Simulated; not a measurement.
Given:

Host crystal: wurtzite AlN, with a band gap (PBE, scalar-relativistic without spin-orbit coupling).

End structure of Ge on a Al site (middle of the slab) in a 2x2 cell of the 1x1 (10-10) surface of wurtzite AlN (cut with top plane Al + N):

```
CELL_PARAMETERS angstrom
      6.26051     0.00000     0.00000
      0.00000    10.03632     0.00000
      0.00000     0.00000    28.50000
ATOMIC_POSITIONS crystal
  Al 0.25000 0.51120 0.35083
  Al 0.25000 0.01120 0.35083
  Al 0.75000 0.51120 0.35083
  Al 0.75000 0.01120 0.35083
  N  0.25000 0.18657 0.34316
  N  0.25000 0.68657 0.34316
  N  0.75000 0.18657 0.34316
  N  0.75000 0.68657 0.34316
  Al 0.00000 0.24494 0.37024
  Al 0.00000 0.74494 0.37024
  Al 0.50000 0.24494 0.37024
  Al 0.50000 0.74494 0.37024
  N  0.00000 0.43572 0.37292
  N  0.00000 0.93572 0.37292
  N  0.50000 0.43572 0.37292
  N  0.50000 0.93572 0.37292
  Al 0.99714 0.50028 0.43770
  Al 0.99974 0.99384 0.43819
  Al 0.50286 0.50028 0.43770
  Al 0.50026 0.99384 0.43819
  N  0.00065 0.18754 0.43773
  N  0.00033 0.68874 0.43729
  N  0.49935 0.18754 0.43773
  N  0.49967 0.68874 0.43729
  Ge 0.25000 0.24664 0.46883
  Al 0.25000 0.74653 0.46839
  Al 0.75000 0.24806 0.46976
  Al 0.75000 0.74629 0.46854
  N  0.25000 0.43700 0.46858
  N  0.25000 0.93792 0.46885
  N  0.75000 0.43759 0.46859
  N  0.75000 0.93796 0.46889
  Al 0.25000 0.49754 0.53428
  Al 0.25000 0.99325 0.53352
  Al 0.75000 0.49687 0.53335
  Al 0.75000 0.99605 0.53358
  N  0.25000 0.18732 0.53218
  N  0.25000 0.68744 0.53208
  N  0.75000 0.18747 0.53255
  N  0.75000 0.68746 0.53218
  Al 0.99701 0.24859 0.56469
  Al 0.99957 0.74789 0.56318
  Al 0.50299 0.24859 0.56469
  Al 0.50043 0.74789 0.56318
  N  0.99992 0.43721 0.56331
  N  0.00000 0.93757 0.56378
  N  0.50008 0.43721 0.56331
  N  0.50000 0.93757 0.56378
  Al 0.99972 0.49180 0.63070
  Al 0.00018 0.99326 0.63125
  Al 0.50028 0.49180 0.63070
  Al 0.49982 0.99326 0.63125
  N  0.00054 0.18369 0.62814
  N  0.00005 0.68269 0.62742
  N  0.49946 0.18369 0.62814
  N  0.49995 0.68269 0.62742
  Al 0.25000 0.25631 0.65380
  Al 0.25000 0.75663 0.65065
  Al 0.75000 0.25523 0.65487
  Al 0.75000 0.75665 0.65061
  N  0.25000 0.43399 0.65687
  N  0.25000 0.93240 0.65734
  N  0.75000 0.43348 0.65679
  N  0.75000 0.93246 0.65720
```

Slab: 64 atoms, 8.9 Å thick at the start (thin: gaps and levels are the slab's own); k 3x2x1, smearing 0.01 eV, dipole-corrected; the 16 atoms of the bottom face held as in the clean slab, the rest relaxed, so the two faces can't respond alike; held to the start's symmetry, so lower structures may exist; spin-polarised, no spin-orbit, no U. The starting moment vanished. Ge brings one electron more than Al, which partly fills a band, so the slab is metallic and its energy and vacuum step depend on this coarse k-mesh.

Task: What formation energy against fcc Al, germanium does PBE give?

Result: 3.86 eV

Task: Estimate the change of the step from the bottom to the top vacuum level, against the clean slab that PBE returns for this input.

Result: 0.28 eV
